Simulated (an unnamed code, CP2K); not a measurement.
An unnamed-code input for a self-consistent single point of SrCd (Pm-3m, 2 atoms in the cell) (DFT, PBEsol, plane waves, PAW files made with PBE):

Unnamed-code input:
```yaml
# SrCd
crystal:
  lattice:
    - [4.035630, 0.000000, 0.000000]
    - [0.000000, 4.035630, 0.000000]
    - [0.000000, 0.000000, 4.035630]
  atoms:
    - { symbol: Sr, position: [0.500000, 0.500000, 0.500000] }
    - { symbol: Cd, position: [0.000000, 0.000000, 0.000000] }
basis:
  ecutwfc: 420.0
kpoints:
  mp_grid:
    grid: [11, 11, 11]
hamiltonian:
  xc: pbesol
  pseudopotentials:
    paw: { folder: ./paw }
    kind: paw
scf:
  occupations:
    method: fermi_dirac
    width: 0.1
output:
  forces: true
  eigenvalues: true
  stress: true
```

Question: Write the same calculation as an input for CP2K.

Answer: This is the input that was run; spellings and numerical settings could be chosen otherwise.

```
&GLOBAL
  PROJECT run
  RUN_TYPE ENERGY_FORCE
  PRINT_LEVEL LOW
&END GLOBAL
&FORCE_EVAL
  METHOD Quickstep
  STRESS_TENSOR ANALYTICAL
  &DFT
    BASIS_SET_FILE_NAME BASIS_MOLOPT
    POTENTIAL_FILE_NAME GTH_POTENTIALS
    &QS
      METHOD GPW
      EPS_DEFAULT 1E-10
    &END QS
    &MGRID
      CUTOFF 500
      REL_CUTOFF 50
      NGRIDS 5
    &END MGRID
    &SCF
      SCF_GUESS ATOMIC
      EPS_SCF 1E-6
      MAX_SCF 100
      ADDED_MOS 5
      &DIAGONALIZATION
        ALGORITHM STANDARD
      &END DIAGONALIZATION
      &MIXING
        METHOD BROYDEN_MIXING
        ALPHA 0.2
        NBUFFER 10
        BETA 1
      &END MIXING
      &SMEAR ON
        METHOD FERMI_DIRAC
        ELECTRONIC_TEMPERATURE [K] 1160.45
      &END SMEAR
    &END SCF
    &KPOINTS
      SCHEME MONKHORST-PACK 11 11 11
    &END KPOINTS
    &XC
      &XC_FUNCTIONAL
        &PBE
          PARAMETRIZATION PBESOL
        &END PBE
      &END XC_FUNCTIONAL
    &END XC
    &PRINT
      &MO
        EIGENVALUES T
        OCCUPATION_NUMBERS T
        NDIGITS 8
        FILENAME mo
        &EACH
          QS_SCF 0
        &END EACH
        ADD_LAST NUMERIC
      &END MO
      &MULLIKEN OFF
      &END MULLIKEN
    &END PRINT
  &END DFT
  &SUBSYS
    &CELL
      ABC 4.03563000 4.03563000 4.03563000
      ALPHA_BETA_GAMMA 90.00000000 90.00000000 90.00000000
      PERIODIC XYZ
    &END CELL
    &COORD
      SCALED
      Sr       0.50000000     0.50000000     0.50000000
      Cd       0.00000000     0.00000000     0.00000000
    &END COORD
    &KIND Sr
      BASIS_SET DZVP-MOLOPT-SR-GTH
      POTENTIAL GTH-PBE-q10
    &END KIND
    &KIND Cd
      BASIS_SET DZVP-MOLOPT-SR-GTH
      POTENTIAL GTH-PBE-q12
    &END KIND
  &END SUBSYS
  &PRINT
    &FORCES ON
    &END FORCES
    &STRESS_TENSOR ON
    &END STRESS_TENSOR
  &END PRINT
&END FORCE_EVAL
```

Basis settings and potentials, where a program has them, do not carry over. This input uses DFT PBEsol, GPW, DZVP-MOLOPT-SR-GTH basis, GTH-PBE potentials (GTH_POTENTIALS). Both were run: pressure -1.05 GPa in the unnamed code and -0.69 in CP2K. The unnamed code's pressure is the one without its finite-basis correction.

On the unnamed code: the starting cell comes from a database of computed structures (which also holds hypothetical and non-ambient phases and stackings), without a prior relaxation at this level.

On CP2K: the starting cell comes from a database of computed structures (which also holds hypothetical and non-ambient phases and stackings), without a prior relaxation at this level. Values carry the incompleteness of an atom-centred basis. The potentials were made for another functional than the one used.
